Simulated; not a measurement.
Consider a 16-atom cell of (Ga,Si)(P,Si) started in the zinc blende structure, site fractions Ga 0.125, Si 0.875, P 0.125, Si 0.875, short-range order -0.14 among the nearest mixed sites (0 is random, a negative value favours unlike neighbours), space group R3m at the end, an ordered arrangement that its symmetry holds. Its start:

```yaml
crystal:
  lattice:
    - [0.00000, 5.47562, 5.47562]
    - [5.47562, 0.00000, 5.47562]
    - [5.47708, 5.47708, -0.00146]
  atoms:
    - { symbol: Si, position: [0.00013, 0.99961, 0.00014] }
    - { symbol: Si, position: [0.99834, 0.00094, 0.49979] }
    - { symbol: Si, position: [0.00013, 0.50013, 0.00014] }
    - { symbol: Si, position: [0.99985, 0.49985, 0.50045] }
    - { symbol: Ga, position: [0.49901, 0.99901, 0.00297] }
    - { symbol: Si, position: [0.50094, 0.00094, 0.49979] }
    - { symbol: Si, position: [0.49961, 0.50013, 0.00014] }
    - { symbol: Si, position: [0.50094, 0.49834, 0.49979] }
    - { symbol: Si, position: [0.11526, 0.12853, 0.12767] }
    - { symbol: Si, position: [0.12411, 0.12594, 0.62584] }
    - { symbol: Si, position: [0.12490, 0.62490, 0.12531] }
    - { symbol: Si, position: [0.12411, 0.62411, 0.62584] }
    - { symbol: Si, position: [0.62853, 0.12853, 0.12767] }
    - { symbol: P, position: [0.62969, 0.12969, 0.61094] }
    - { symbol: Si, position: [0.62853, 0.61526, 0.12767] }
    - { symbol: Si, position: [0.62594, 0.62411, 0.62584] }
```

The mixing enthalpy is taken against the end members in the zinc blende type, relaxed in the same cell and mesh.

Methods: PBE (plane waves to 420 eV, PAW); HSE06 (plane waves to 420 eV, PAW). Geometries and values that name no level are of the first. Scalar-relativistic, without spin–orbit coupling; PBE gaps are too small against experiment. Its k-point mesh 4×4×4, Fermi–Dirac width 0.01 eV. HSE06 ran on meshes of its own (3×3×3); its edges and gaps are taken over the mesh and over extra points off it, mostly where PBE has its edges.

```
end member  weight  volume per atom (Å³)  PBE gap (eV)
----------  ------  --------------------  ------------
GaP          0.125                 20.88          1.57
Si           0.875                 20.46          0.61
```

**Question.** Predict the alloy's volume, bond lengths, mixing enthalpy and gap.

**Answer.** The volume per atom comes out as 20.51 Å³. The Si–Si bonds (within 1.22 times the sum of covalent radii) is 2.369 Å on average, from 2.341 to 2.403 (25) and the P–Si bonds (within 1.22 times the sum of covalent radii) is 2.362 Å on average, from 2.362 to 2.362 (3). The Ga–Si bonds (within 1.22 times the sum of covalent radii) is 2.375 Å on average, from 2.375 to 2.375 (3) and the Ga–P bonds (within 1.22 times the sum of covalent radii) is 2.429 Å on average, from 2.429 to 2.429 (1). The mixing enthalpy per site of the first mixed sublattice is 95 meV and the departure of the mean lattice parameter from Vegard's line is under 0.15 %, inside the noise of the relaxations. The PBE gap over the mesh and listed points off it is closed or nearly so and the HSE06 gap (3×3×3 mesh) is 0.58 eV.
